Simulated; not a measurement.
Take ZrO₂ in the fluorite structure (space group Fm-3m, No. 225; a = 5.064 Å) as the base.

The other end (x = 1) is HfO₂ in the fluorite structure (space group Fm-3m, No. 225): 10.69 Å³/atom, gap 3.69 eV; this end may not be an ambient phase.

Calculations: PBEsol (PAW; 420 eV plane waves; no SOC).

Before the change:

| Property | Value |
|---|---|
| Band gap | 3.33 eV |
| Volume per atom | 10.82 Å³ |

It is then changed as follows: Hf replaces 66.7 % of the Zr, ordered in a cell of 9 atoms (starting symmetry I4/mmm) and fully relaxed.

Starting cell:

```yaml
crystal:
  lattice:
    - [0.00000, -2.52530, -2.52530]
    - [0.00000, -2.52530, 2.52530]
    - [-7.57589, 2.52530, 0.00000]
  atoms:
    - { symbol: Zr, position: [0.00000, 0.00000, 0.00000] }
    - { symbol: Hf, position: [0.33333, 0.33333, 0.66667] }
    - { symbol: Hf, position: [0.66667, 0.66667, 0.33333] }
    - { symbol: O, position: [0.41667, 0.91667, 0.83333] }
    - { symbol: O, position: [0.75000, 0.25000, 0.50000] }
    - { symbol: O, position: [0.08333, 0.58333, 0.16667] }
    - { symbol: O, position: [0.25000, 0.75000, 0.50000] }
    - { symbol: O, position: [0.58333, 0.08333, 0.16667] }
    - { symbol: O, position: [0.91667, 0.41667, 0.83333] }
```

Problem. What happens to the gap character?

Solution. The gap character (in this cell's own zone, which can be folded) is indirect, X → Γ.

Problem. How does this affect the mean first-shell distances?

Solution. The mean first-shell distances amounts to Zr–O 2.191 Å (end compound 2.193 Å), Hf–O 2.185 Å (end compound 2.184 Å).

Problem. Predict the new band gap.

Solution. The band gap rises by 0.15 eV, from 3.33 eV to 3.48 eV.

Problem. What does the calculation give for the volume per atom after the change?

Solution. The volume per atom drops by 0.087 Å³ (10.82 Å³ → 10.74 Å³).

These are small ordered cells, not random alloys; other orderings at the same x differ. Spin-orbit coupling, missing from the scalar runs, can matter with Hf. Whether these cells are dynamically stable was not tested. This is not the structure that ZrO2 has at room temperature and ambient pressure. This is not the structure that HfO2 has at room temperature and ambient pressure. Labels are those of the standard path for the cell's own space group.
